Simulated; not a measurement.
Consider ZrC in the rock salt structure (space group Fm-3m, No. 225; a = 4.709 Å).

(Cell as relaxed with PBE.)

Levels (PAW): PBE (420 eV, spin-orbit coupling left out); PBEsol (420 eV, no spin-orbit coupling).

Each level relaxes its own structure.

| base | PBE | PBEsol |
|---|---|---|
| volume per atom | 13.05 Å³ | 12.72 Å³ |
| lattice parameter a | 4.709 Å | 4.669 Å |
| band gap | zero | zero |

Now apply this change: full substitution C → Ge, then cell and atoms are relaxed.

```
quantity                           PBE  PBEsol
-----------------------------  -------  ------
band gap                          zero     [?]
shortest interatomic distance  2.739 Å     [?]
```

Predict the PBEsol column.


- band gap, PBEsol: zero
- shortest interatomic distance, PBEsol: 2.706 Å

PBE's shortest interatomic distance lies 0.033 Å above PBEsol's (1.2 %); the two agree on the band gap. Neither level is exact; PBEsol is the comparison here, not a measurement.

Stability against distortions was not tested. As relaxed here, ZrGe is a hypothetical phase, not in the database extracts checked. The final runs are not spin-polarised.
